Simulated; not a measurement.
Structures of equal composition on the (0001) surface of 4H silicon carbide (Si plane on top): (√3x√3)R30° Au adatom at H3; (√3x√3)R30° Au adatom at T4. The slabs share one bottom face, and each structure is named by its start. These are constructed structures in small cells; real faces may alloy, dewet or reconstruct in larger ones, and not all known structures of the face are among them. Slabs of about 10 Å with all that they carry, Fermi-Dirac smearing of 0.025 eV. Bottom of the slabs: H caps. Relaxed from the named starts with such symmetry as they have, on meshes of like density; energies extrapolated to zero smearing; no spin-orbit coupling, no U. Spin-polarised runs, if any, are marked in brackets, and their order is one that fits the cell; the others ran without spin. Where a second, spin-polarised start was run, the lower counts.

Host crystal: 4H silicon carbide, with a band gap (PBE, scalar-relativistic without spin-orbit coupling).

Level of theory: r2SCAN, at the PBE geometry (plane waves to 500 eV, PAW).

Task: Order them by energy per 1x1 cell (lowest first) at the level r2SCAN, at the PBE geometry.

Result: (√3x√3)R30° Au adatom at H3 (0.000 eV, no gap over 0.04 eV on the mesh), (√3x√3)R30° Au adatom at T4 (0.049 eV, no gap over 0.04 eV on the mesh)
